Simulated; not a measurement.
Si on the Nb site (Si_Nb) in metastable rock-salt NbN (start: the Nb site; 64-site cell, 4×4×4 shifted sampling), N-rich (Δμ(Nb) = -1.91 eV, Δμ(Si) = -2.47 eV, bounded by beta Si3N4; only phases computed here count, gases as isolated molecules at 0 K). Level of theory: PBE, PAW (plane waves to 420 eV). In charge state 0 (not spin-polarised) the formation energy is 2.24 eV. The crystal has 4.63 × 10^22 Nb sites per cm³.

Task: Estimate the equilibrium concentration at 1100 K in the dilute limit, leaving out vibrational entropy and degeneracy.

Result: kT = 0.0948 eV; c = N exp(−E_f / kT) = 4.63 × 10^22 × exp(−23.6) ≈ 3 × 10^12 cm^-3. An error of 0.2 eV in E_f moves this by a factor of 8.
